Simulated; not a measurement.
We consider cubic perovskite TlCdF₃, described by PBE-D4 (plane waves, PAW).

Run with plane-wave cutoff 520 eV, 8×8×8 k mesh, Fermi–Dirac smearing 0.01 eV, scalar-relativistic PAW data made under PBE.

Cell (relaxed at this level):

```
CdTlF3
1.0
    4.44660     0.00000     0.00000
    0.00000     4.44660     0.00000
    0.00000     0.00000     4.44660
Tl Cd F
1 1 3
Cartesian
  0.00000   0.00000   0.00000
  2.22330   2.22330   2.22330
  2.22330   0.00000   2.22330
  0.00000   2.22330   2.22330
  2.22330   2.22330   0.00000
```

Task: Predict the band gap, smallest direct gap on the k points sampled and Γ–Γ gap.

Result: 
- band gap = 3.84 eV
- smallest direct gap on the k points sampled = 4.23 eV
- Γ–Γ gap = 6.21 eV

Spin–orbit coupling is not included; with these elements it can move the gap by several tenths of an eV or more.

Computing time: very roughly 60 core-seconds.
